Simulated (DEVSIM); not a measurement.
Structure: TiN/SiO2/p-Si capacitor, at 400 K.

```tsv
layer (left to right)	material	thickness (nm)	Na (cm⁻³)
1	SiO2	3.20	-
2	Si	3900	2.2e16
```

Metal gate on the left, work function 4.7 eV. Fixed charge at the semiconductor interface 6.5e10 cm⁻² (in units of +e); no interface traps.

This is a model device: material constants are rounded textbook-type values typed into the input, and sizes, dopings and lifetimes were drawn at random. Values at 300 K; Nc and Nv go as T^1.5, mobilities as T to minus their exponent, the gap by Varshni's rule with the affinity fixed.

| parameter | SiO2 | Si |
|---|---|---|
| gap (eV) | 9 | 1.124 |
| affinity (eV) | 0.9 | 4.05 |
| permittivity | 3.9 | 11.7 |
| Nc (cm⁻³) | - | 2.86e19 |
| Nv (cm⁻³) | - | 3.1e19 |
| Varshni α (eV/K) | - | 0.000473 |
| Varshni β (K) | - | 636 |

DEVSIM, 1D Poisson equation in equilibrium, Boltzmann statistics, complete ionisation; no quantum confinement or tunnelling. Metal contacts follow the ideal Schottky-Mott rule: no Fermi-level pinning, no interface dipoles.

Problem. Tabulate band edges, carrier densities and field at 0.2 V on the gate.

Solution. Energies count from the Fermi level of the right contact; mesh points crowd at the junctions.

```tsv
x (μm)	Ec (eV)	Ev (eV)	n (cm⁻³)	p (cm⁻³)	field (V/cm)
0.000	3.600	-5.400	< 1e2	< 1e2	110000
0.0009644	3.610	-5.390	< 1e2	< 1e2	110000
0.002064	3.622	-5.378	< 1e2	< 1e2	110000
0.003099	3.634	-5.367	< 1e2	< 1e2	110000
0.004840	0.492	-0.604	2.8e13	1.2e12	46000
0.007942	0.506	-0.590	1.9e13	1.7e12	45000
0.01448	0.534	-0.562	8.1e12	4.0e12	42000
0.03641	0.619	-0.477	7.0e11	4.6e13	35000
0.07446	0.727	-0.369	3.0e10	1.1e15	22000
0.1547	0.819	-0.278	2.1e9	1.5e16	3900
0.3347	0.832	-0.265	1.5e9	2.2e16	16
0.8907	0.832	-0.265	1.5e9	2.2e16	≈ 0
1.875	0.832	-0.265	1.5e9	2.2e16	≈ 0
2.913	0.832	-0.265	1.5e9	2.2e16	≈ 0
3.546	0.832	-0.265	1.5e9	2.2e16	≈ 0
3.734	0.832	-0.265	1.5e9	2.2e16	≈ 0
3.824	0.832	-0.265	1.5e9	2.2e16	≈ 0
3.867	0.832	-0.265	1.5e9	2.2e16	≈ 0
3.890	0.832	-0.265	1.5e9	2.2e16	≈ 0
3.898	0.832	-0.265	1.5e9	2.2e16	≈ 0
3.901	0.832	-0.265	1.5e9	2.2e16	≈ 0
3.903	0.832	-0.265	1.5e9	2.2e16	≈ 0
```
